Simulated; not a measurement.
**(Ti,Nb)C alloys, rock salt start, 16-atom cells**

Cells and atoms relaxed. Order is of the mixed sites (0 random, negative unlike neighbours favoured); cells of high symmetry are ordered arrangements. Enthalpies are against end members in the rock salt type. Both TiC and NbC take this type in nature.

Computed with PBE (plane waves to 420 eV, PAW). Scalar-relativistic, without spin–orbit coupling; the runs are not spin-polarised.

| site fractions | space group | order in the first shell | volume (Å³/atom) | mixing enthalpy (meV a site of the first mixed sublattice) |
|---|---|---|---|---|
| (1) Ti 0.125, Nb 0.875 | Fm-3m | -0.14 | 11.15 | -10 |
| (2) Ti 0.375, Nb 0.625 | R-3m | -0.07 | 10.88 | -50 |
| (3) Ti 0.500, Nb 0.500 | Imma | -0.17 | 10.75 | -54 |
| (4) Ti 0.500, Nb 0.500 | Fd-3m | 0.00 | 10.74 | -54 |
| (5) Ti 0.500, Nb 0.500 | P4/mmm | -0.33 | 10.76 | -54 |
| (6) Ti 0.500, Nb 0.500 | Imma | -0.17 | 10.75 | -54 |
| (7) Ti 0.750, Nb 0.250 | Cmmm | -0.11 | 10.46 | -56 |
